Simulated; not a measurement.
Some atoms of an NVE trajectory of composition Si15P, cell Si60P4, held well above this temperature first [in the run: it was liquid; mean temperature 2239 K (target 2340 K); density 2.38 g/cm³]; time step 1.5 fs, velocity Verlet. The numbers are results of PBE (plane waves, PAW), not measurements. On the run's last frame a denser k-mesh moved the forces by 0.082 eV/Å rms, the static pressure by 0.02 GPa and the free energy by 0 meV/atom, which is about how far such values are converged.

```
atom  mass (u)                   x y z (Å)                       v (Å/fs)                 F (eV/Å)
----  --------  --------------------------  -----------------------------  -----------------------
Si10    28.085     2.95875 1.87620 2.26414   -0.010267 -0.006099 0.006901    1.0090 -0.4620 0.0544
Si12    28.085    1.35176 0.72057 14.33894    0.002638 0.002200 -0.014695   -2.1735 1.2164 -0.3167
Si24    28.085  10.95198 17.37524 12.12476    0.005668 -0.002008 0.004885   -0.2148 2.7480 -0.2985
Si28    28.085    4.10069 5.91259 13.51199   0.006751 -0.018604 -0.000494   -1.8204 1.0807 -2.3255
Si37    28.085     8.18985 6.32320 2.91788  -0.010534 -0.007064 -0.008391   0.6199 -0.0934 -0.4662
Si53    28.085    15.59308 7.41076 5.25113     0.011296 0.009473 0.001343  -2.5788 -0.2990 -2.1510
Si54    28.085    -8.57344 5.82058 6.46125  -0.004654 -0.009947 -0.006638    1.6920 -1.6660 1.3010
P63     30.974  -4.76082 11.23171 10.47448    0.003399 0.009158 -0.002449   0.2981 -1.0908 -0.1596
```

Question: Give their positions one step later.

Answer: x' = x + vΔt + FΔt²/(2m), with 1 eV/(Å·u) = 0.0096485 Å/fs².
```tsv
atom	x' y' z' (Å)
Si10	2.94374 1.86687 2.27451
Si12	1.35487 0.72434 14.31678
Si24	10.96040 17.37329 12.13197
Si28	4.11011 5.88510 13.51035
Si37	8.17429 6.31257 2.90512
Si53	15.60903 7.42485 5.25231
Si54	-8.57976 5.80502 6.45179
P63	-4.75561 11.24506 10.47075
```
